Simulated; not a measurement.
# W(C,N): W₈C₇N

A 16-atom cell of W(C,N) started in the WC type structure, site fractions C 0.875, N 0.125, short-range order -0.14 in the first shell of the mixed sites (0 is random, a negative value favours unlike neighbours), space group Fmm2 at the end, an ordered arrangement that its symmetry holds.

The mixing enthalpy is taken against the end members in the WC type type (which need not be the stable form of WC and WN), relaxed in the same cell and mesh.

Level of theory: PBE (plane waves to 420 eV, PAW). Spin–orbit coupling is left out. Its k-point mesh 7×7×6, Fermi–Dirac width 0.05 eV.

volume per atom: 10.48 Å³
C–W bonds: 2.203 Å on average, from 2.196 to 2.209 (42)
N–W bonds: 2.209 Å on average, from 2.208 to 2.210 (6)
mixing enthalpy per site of the mixed sublattice: -126 meV
departure of the mean lattice parameter from Vegard's line: under 0.15 %, inside the noise of the relaxations

```yaml
crystal:
  lattice:
    - [-2.91911, 5.05624, -0.00005]
    - [-2.91911, -5.05624, -0.00005]
    - [2.91920, 0.00000, 5.68125]
  atoms:
    - { symbol: W, position: [0.99899, 0.49933, 0.99923] }
    - { symbol: W, position: [0.24976, 0.75010, 0.50077] }
    - { symbol: W, position: [0.49996, 0.49934, 0.99930] }
    - { symbol: W, position: [0.75066, 0.75004, 0.50070] }
    - { symbol: W, position: [0.00008, 0.00002, 0.00010] }
    - { symbol: W, position: [0.24998, 0.24992, 0.49990] }
    - { symbol: W, position: [0.49990, 0.00024, 0.99923] }
    - { symbol: W, position: [0.75067, 0.25101, 0.50077] }
    - { symbol: C, position: [0.95832, 0.29168, 0.25000] }
    - { symbol: C, position: [0.20773, 0.54214, 0.74988] }
    - { symbol: C, position: [0.45845, 0.29185, 0.25000] }
    - { symbol: C, position: [0.70887, 0.54113, 0.75000] }
    - { symbol: C, position: [0.95815, 0.79155, 0.25000] }
    - { symbol: C, position: [0.20887, 0.04113, 0.75000] }
    - { symbol: N, position: [0.45840, 0.79160, 0.25000] }
    - { symbol: C, position: [0.70786, 0.04227, 0.75012] }
```
